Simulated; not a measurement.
**A computed series for TaN: response to strain and stress**

Start from TaN (space group P-6m2, No. 187; a = 2.950 Å, c = 2.898 Å). Axes: x lies along a and z along c of the hexagonal cell.

Strains are applied to the cell and any free atomic positions relax; under stress the whole cell relaxes.

Method: plane-wave PAW DFT at the PBE level (unnamed code 420 eV), spin-orbit coupling left out, earlier PAW set.

Candidates:
(a) uniaxial stress, 5 GPa tension along z
(b) isotropic strain −2.67 %
(c) uniaxial stress, 1 GPa tension along x
(d) isotropic strain −1.81 %

Notes on the quantities. energy relative to the base: free energy F.

Q: Order them by energy relative to the base, highest first.

A: (b) isotropic strain −2.67 % (+81 meV/atom), (d) isotropic strain −1.81 % (+36 meV/atom), (a) uniaxial stress, 5 GPa tension along z (+1.2 meV/atom), (c) uniaxial stress, 1 GPa tension along x (+0.1 meV/atom)

A case with no gap was solved on a k-mesh chosen for an insulator, which is coarse for it. Beyond what the load breaks, stability against distortions was not tested. The final runs are not spin-polarised. This is not the structure that TaN has at room temperature and ambient pressure.
